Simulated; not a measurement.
**Li2S: response to strain**

Take Li2S in the anti-fluorite structure (space group Fm-3m, No. 225) as the base.

```
Li2S
1.0
    0.00000     2.85283     2.85283
    2.85283     0.00000     2.85283
    2.85283     2.85283     0.00000
Li S
2 1
Direct
  0.25000   0.25000   0.25000
  0.75000   0.75000   0.75000
  0.00000   0.00000   0.00000
```

Cartesian axes are those of the cell as printed.

Strains are applied to the cell and any free atomic positions relax; under biaxial strain the out-of-plane vector relaxes too.

Level of theory: PBE (PAW; 420 eV plane waves; spin-orbit coupling left out).

Candidates:
(a) biaxial strain −3.00 %, plane normal [001], relaxed out of plane
(b) biaxial strain +1.00 %, plane normal [001], relaxed out of plane
(c) biaxial strain +3.00 %, plane normal [001], relaxed out of plane
(d) biaxial strain +1.50 %, plane normal [001], relaxed out of plane

Notes on the quantities. in-plane stress: mean in-plane stress (compression positive).

Task: Order them by in-plane stress, lowest first.

Result: (c) biaxial strain +3.00 %, plane normal [001], relaxed out of plane (-2.6 GPa), (d) biaxial strain +1.50 %, plane normal [001], relaxed out of plane (-1.4 GPa), (b) biaxial strain +1.00 %, plane normal [001], relaxed out of plane (-0.9 GPa), (a) biaxial strain −3.00 %, plane normal [001], relaxed out of plane (+3.1 GPa)

Stability against distortions was not tested.
